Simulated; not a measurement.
**Sn, response to strain**

The parent structure is Sn (space group I4_1/amd, No. 141; a = 5.950 Å, c = 3.214 Å; relaxed with 0.1 eV smearing). Axes: x, y, z lie along a, b, c of the conventional cell.

Strains are applied to the cell and any free atomic positions relax; under biaxial strain the out-of-plane vector relaxes too.

Level of theory: PBE (plane waves to 420 eV, PAW, scalar-relativistic without spin-orbit coupling), earlier PAW set.

Notes on the quantities. pressure: mean of the normal stresses, compression positive; energy relative to the base: free energy F.

```json
[
 {"change": "base", "pressure": "0.0 GPa", "energy relative to the base": "0 meV/atom", "shortest interatomic distance": "3.081 Å"},
 {"change": "biaxial strain −4.59 %, plane normal [001], relaxed out of plane", "pressure": "3.3 GPa", "energy relative to the base": "+39 meV/atom", "shortest interatomic distance": "2.960 Å"},
 {"change": "biaxial strain −4.45 %, plane normal [001], relaxed out of plane", "pressure": "3.2 GPa", "energy relative to the base": "___", "shortest interatomic distance": "2.964 Å"},
 {"change": "biaxial strain −3.35 %, plane normal [001], relaxed out of plane", "pressure": "___", "energy relative to the base": "+20 meV/atom", "shortest interatomic distance": "2.992 Å"},
 {"change": "biaxial strain +2.00 %, plane normal [001], relaxed out of plane", "pressure": "-1.1 GPa", "energy relative to the base": "+6.5 meV/atom", "shortest interatomic distance": "3.136 Å"},
 {"change": "uniaxial strain ε_xx = +1.31 %", "pressure": "-0.6 GPa", "energy relative to the base": "+0.9 meV/atom", "shortest interatomic distance": "3.098 Å"},
 {"change": "uniaxial strain ε_zz = −0.37 %", "pressure": "0.2 GPa", "energy relative to the base": "+0.1 meV/atom", "shortest interatomic distance": "3.081 Å"},
 {"change": "tensor shear ε_yz = −2.17 %", "pressure": "0.1 GPa", "energy relative to the base": "___", "shortest interatomic distance": "___"}
]
```

Q: Complete the table.

A: 
- biaxial strain −4.45 %, plane normal [001], relaxed out of plane, energy relative to the base: +36 meV/atom
- biaxial strain −3.35 %, plane normal [001], relaxed out of plane, pressure: 2.2 GPa
- tensor shear ε_yz = −2.17 %, energy relative to the base: +3.2 meV/atom
- tensor shear ε_yz = −2.17 %, shortest interatomic distance: 3.074 Å

A biaxial case was relaxed in a doubled cell and then solved in the primitive one. Whether these cells are dynamically stable was not tested.

The program is a quantum-chemistry and plane-wave code.
